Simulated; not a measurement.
The parent structure is Cd in the hcp (Mg type) structure (space group P6_3/mmc, No. 194; a = 3.029 Å, c = 5.759 Å; relaxed with 0.1 eV smearing). Axes: x lies along a and z along c of the hexagonal cell.

Computed with plane-wave PAW DFT at the PBE level (unnamed code 420 eV), scalar-relativistic without spin-orbit coupling.

Base values:

| Item | Value |
|---|---|
| Band gap | zero |
| Shortest interatomic distance | 3.029 Å |

Modification: a pure shear with ε_xz = ε_zx = 0.0200; the atoms relax in the strained cell.

Q: What does the calculation give for the energy relative to the base after the change?

A: The energy goes up by 1.1 meV/atom.

Q: Estimate the effect on the stress.

A: The stress (xx, yy, zz, yz, xz, xy; compression positive) comes out as (0.2, 0.0, 0.0, 0.0, -0.4, 0.0) GPa.

Q: What does the calculation give for the band gap after the change?

A: The band gap stays zero.

Q: How does this affect the shortest interatomic distance?

A: The shortest interatomic distance hardly moves (3.029 Å against 3.030 Å).

Whether these cells are dynamically stable was not tested.
